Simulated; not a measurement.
```
CELL_PARAMETERS angstrom
      0.00000     5.50156     5.50156
      5.50940    -0.00476     5.50631
      5.50940     5.50631    -0.00476
ATOMIC_POSITIONS crystal
  Si 0.99638 0.00362 0.00362
  Ga 0.99252 0.99184 0.50579
  Ga 0.99252 0.50579 0.99184
  Si 0.99479 0.50521 0.50521
  Ga 0.50543 0.99457 0.99457
  Ga 0.50984 0.99184 0.50579
  Ga 0.50984 0.50579 0.99184
  Ga 0.49982 0.50018 0.50018
  P  0.12032 0.12453 0.12453
  P  0.12104 0.13132 0.62660
  P  0.12104 0.62660 0.13132
  Si 0.13009 0.62000 0.62000
  P  0.63062 0.12453 0.12453
  P  0.62291 0.13128 0.62290
  P  0.62291 0.62290 0.13128
  Si 0.62992 0.62000 0.62000
```

The mixing enthalpy is taken against the end members in the zinc blende type, relaxed in the same cell and mesh.

The numbers are results of PBE (plane waves to 420 eV, PAW), not measurements. Scalar-relativistic, without spin–orbit coupling; PBE gaps are too small against experiment. Its k-point mesh 4×4×4, Fermi–Dirac width 0.01 eV.

### Question
Give the composition and order of this alloy cell, and its volume, bond lengths, mixing enthalpy and gap.

### Answer
A 16-atom cell of (Ga,Si)(P,Si) started in the zinc blende structure, site fractions Ga 0.750, Si 0.250, P 0.750, Si 0.250, short-range order -0.11 among the nearest mixed sites (0 is random, a negative value favours unlike neighbours), space group Imm2 at the end, an ordered arrangement that its symmetry holds.
The volume per atom is 20.88 Å³, the Ga–P bonds (within 1.22 times the sum of covalent radii) comes out as 2.407 Å on average, from 2.347 to 2.472 (18) and the P–Si bonds (within 1.22 times the sum of covalent radii) is 2.368 Å on average, from 2.325 to 2.399 (6). The Ga–Si bonds (within 1.22 times the sum of covalent radii) is 2.362 Å on average, from 2.350 to 2.368 (6), the Si–Si bonds (within 1.22 times the sum of covalent radii) comes out as 2.321 Å on average, from 2.321 to 2.321 (2) and the mixing enthalpy per site of the first mixed sublattice comes out as 205 meV. The departure of the mean lattice parameter from Vegard's line is +0.2 % and the PBE gap over the mesh and listed points off it is 0.08 eV.
